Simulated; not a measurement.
Cell and atoms of liquid or glassy (it is in mid-quench) germanium telluride (Ge20Te80): The frame is taken from the quench, at a set temperature of 833 K (mean kinetic temperature of the ramp that ends there 887 K), run with the CHGNet potential and a short-range wall. The volume is set by the preparation, not predicted. It is a model cell: composition and starting density were chosen by hand, and all elements were melted together. Levels lie close to the Fermi energy in this frame, and no moments were tried. The stretch lasted under a few ps.

```
CELL_PARAMETERS angstrom
     15.15220     0.00000     0.00000
      0.00000    15.15220     0.00000
      0.00000     0.00000    15.15220
ATOMIC_POSITIONS crystal
  Ge 0.57450 0.65200 0.71573
  Ge 0.62237 0.12159 0.16614
  Ge 0.23953 0.79508 0.52965
  Ge 0.92401 0.08756 0.86912
  Ge 0.57990 0.93580 0.96189
  Ge 0.22562 0.96376 0.21363
  Ge 0.85630 0.97001 0.10744
  Ge 0.39999 0.51026 0.90552
  Ge 0.27515 0.18232 0.25710
  Ge 0.41960 0.98198 0.67281
  Ge 0.18010 0.40752 0.17746
  Ge 0.27737 0.90882 0.84750
  Ge 0.59092 0.36564 0.10185
  Ge 0.71400 0.38968 0.63584
  Ge 0.65728 0.68129 0.40598
  Ge 0.84688 0.47800 0.06013
  Ge 0.11488 0.36231 0.80867
  Ge 0.46142 0.75292 0.24370
  Ge 0.05139 0.75490 0.70075
  Ge 0.43833 0.31022 0.42180
  Te 0.39754 0.50350 0.40965
  Te 0.73353 0.72214 0.69123
  Te 0.82606 0.01994 0.74791
  Te 0.09098 0.18166 0.84535
  Te 0.49848 0.65778 0.48696
  Te 0.44747 0.83717 0.93014
  Te 0.85740 0.14551 0.37208
  Te 0.58456 0.11685 0.33616
  Te 0.54900 0.32413 0.27413
  Te 0.73228 0.50006 0.49660
  Te 0.38526 0.74195 0.08544
  Te 0.76031 0.38500 0.20783
  Te 0.92302 0.67298 0.61406
  Te 0.87538 0.85376 0.83372
  Te 0.76036 0.04605 0.95230
  Te 0.77831 0.21370 0.13826
  Te 0.00607 0.42476 0.99303
  Te 0.18969 0.88444 0.37166
  Te 0.03268 0.74763 0.47403
  Te 0.31429 0.63669 0.23161
  Te 0.88442 0.12424 0.58214
  Te 0.35842 0.39703 0.55669
  Te 0.16060 0.62799 0.51889
  Te 0.41268 0.70383 0.67494
  Te 0.12584 0.78053 0.20651
  Te 0.68336 0.28551 0.79785
  Te 0.56871 0.21371 0.00065
  Te 0.53497 0.49184 0.67301
  Te 0.05837 0.03925 0.17629
  Te 0.23624 0.95031 0.59680
  Te 0.28529 0.42741 0.02997
  Te 0.17796 0.13974 0.55042
  Te 0.60018 0.91239 0.77593
  Te 0.80477 0.74808 0.30803
  Te 0.27059 0.92135 0.06311
  Te 0.09951 0.54126 0.34345
  Te 0.71761 0.12262 0.51262
  Te 0.32930 0.10721 0.08764
  Te 0.99272 0.41898 0.43498
  Te 0.40243 0.07496 0.29021
  Te 0.03051 0.23634 0.65605
  Te 0.19610 0.23593 0.09458
  Te 0.57381 0.29936 0.57317
  Te 0.84291 0.56593 0.32321
  Te 0.62724 0.66087 0.23140
  Te 0.99072 0.92346 0.70439
  Te 0.65779 0.78095 0.98313
  Te 0.97991 0.85338 0.27995
  Te 0.38597 0.87672 0.44073
  Te 0.10156 0.94809 0.89979
  Te 0.86135 0.30753 0.97431
  Te 0.99495 0.67983 0.90300
  Te 0.26304 0.53279 0.69593
  Te 0.76943 0.57210 0.78117
  Te 0.47001 0.34620 0.90785
  Te 0.00433 0.16109 0.04802
  Te 0.28171 0.36073 0.31527
  Te 0.52185 0.65165 0.90424
  Te 0.91497 0.43178 0.81420
  Te 0.08633 0.17174 0.36215
  Te 0.26876 0.61681 0.98506
  Te 0.03144 0.31623 0.27276
  Te 0.50404 0.11073 0.58521
  Te 0.68410 0.92643 0.21634
  Te 0.55151 0.53108 0.11310
  Te 0.07598 0.52629 0.76864
  Te 0.64543 0.88408 0.39230
  Te 0.54455 0.09544 0.78025
  Te 0.30565 0.05738 0.79739
  Te 0.09115 0.60962 0.05319
  Te 0.52196 0.93832 0.12891
  Te 0.85233 0.36423 0.53127
  Te 0.60964 0.88090 0.56187
  Te 0.91661 0.81869 0.03301
  Te 0.65638 0.41202 0.92633
  Te 0.26602 0.72530 0.77503
  Te 0.74474 0.60996 0.02092
  Te 0.27507 0.35202 0.72710
  Te 0.34623 0.12674 0.47654
  Te 0.96919 0.55719 0.19122
```

Level of theory: PBE, scalar-relativistic without spin-orbit coupling, PAW (unnamed code default set, large-core Te) (plane waves to 420 eV). Sampling: the zone centre alone; Fermi-Dirac width 0.1 eV; no spin polarisation. One k-point is coarse where levels lie close to the Fermi energy, as here: forces can move by some tenths of an eV/Å on a denser mesh.

### Question
What static pressure (without the ions' kinetic part) does the frame have on this sampling and cutoff?

### Answer
2.32 GPa

### Question
Predict the force on each atom.

### Answer

```tsv
atom	Fx	Fy	Fz
Ge1	0.12	-0.04	0.92
Ge2	0.11	-0.57	-0.87
Ge3	0.65	-0.53	-0.48
Ge4	0.62	0.09	1.48
Ge5	0.95	1.19	-0.16
Ge6	-0.56	1.11	1.14
Ge7	-0.34	0.19	-0.41
Ge8	-0.19	0.28	-0.39
Ge9	-1.27	0.92	0.27
Ge10	-0.32	-0.57	0.35
Ge11	-0.33	0.31	0.22
Ge12	-1.07	-1.93	0.97
Ge13	0.63	-0.39	0.51
Ge14	-0.92	0.25	1.53
Ge15	-0.04	0.20	0.25
Ge16	-0.08	-0.32	0.89
Ge17	0.00	-0.88	0.01
Ge18	0.06	0.12	0.81
Ge19	0.28	-0.39	0.14
Ge20	0.21	-0.59	-0.08
Te21	0.35	0.91	-0.48
Te22	-0.22	0.97	-0.57
Te23	-1.33	0.55	-1.46
Te24	-0.10	0.08	-0.44
Te25	-0.38	-0.11	-0.08
Te26	-1.23	-0.06	-1.28
Te27	-0.38	0.02	0.55
Te28	-0.18	0.36	0.97
Te29	0.24	-0.46	0.07
Te30	-0.34	0.91	-0.70
Te31	-0.23	-0.22	0.25
Te32	-0.35	0.33	-0.42
Te33	-0.18	-0.22	-0.33
Te34	-0.07	-1.09	1.08
Te35	0.15	0.13	0.87
Te36	0.34	-0.36	0.19
Te37	1.11	0.09	0.02
Te38	0.30	-0.44	0.79
Te39	-0.68	0.24	0.41
Te40	0.20	0.06	0.43
Te41	0.55	-0.01	0.06
Te42	-0.18	0.30	0.25
Te43	0.42	-0.65	-0.16
Te44	-0.21	0.54	-1.28
Te45	0.68	-0.37	0.00
Te46	0.47	-0.36	-0.40
Te47	-0.09	-1.01	0.29
Te48	0.05	-0.64	-0.03
Te49	-0.25	-0.22	0.33
Te50	-0.38	0.65	0.85
Te51	0.02	0.03	-0.26
Te52	-0.88	0.28	0.28
Te53	-0.08	0.58	-0.53
Te54	0.60	0.36	0.06
Te55	0.52	-0.53	-2.01
Te56	0.88	0.47	-0.40
Te57	-0.40	0.06	-1.03
Te58	0.66	-0.31	-0.80
Te59	1.02	0.19	-0.59
Te60	0.77	-0.92	0.26
Te61	0.50	0.07	0.66
Te62	-0.37	0.69	-0.25
Te63	-0.15	0.06	-0.35
Te64	-0.63	-0.18	0.62
Te65	-0.27	0.18	-0.16
Te66	0.92	0.13	-0.36
Te67	0.43	-0.09	-0.24
Te68	-0.88	0.36	0.07
Te69	-0.10	-0.74	-0.22
Te70	0.40	0.15	-0.14
Te71	-0.45	-0.73	-0.62
Te72	-0.19	0.44	-0.64
Te73	0.16	0.13	0.29
Te74	0.54	-0.68	0.43
Te75	0.04	-0.21	-0.27
Te76	-0.11	-0.04	-0.18
Te77	0.11	-0.32	0.28
Te78	0.52	-0.24	-0.34
Te79	-0.52	-0.39	0.15
Te80	0.23	-0.44	0.01
Te81	0.16	-0.51	-0.62
Te82	-0.53	0.10	-0.44
Te83	0.22	-0.01	0.30
Te84	0.92	0.65	-1.58
Te85	-0.71	0.42	-0.08
Te86	0.00	1.10	-0.35
Te87	0.13	-0.33	-0.10
Te88	0.68	-0.31	0.17
Te89	0.49	1.89	-0.92
Te90	0.00	0.32	-0.18
Te91	-0.33	0.28	0.92
Te92	-0.09	-0.94	0.51
Te93	-0.72	-0.16	1.71
Te94	-0.10	0.05	0.13
Te95	-0.02	0.68	-0.44
Te96	-0.66	0.63	0.69
Te97	0.20	-0.12	-0.11
Te98	-0.06	-0.58	0.85
Te99	0.56	0.39	-1.02
Te100	-0.05	-0.30	0.01
```
(forces in eV/Å)
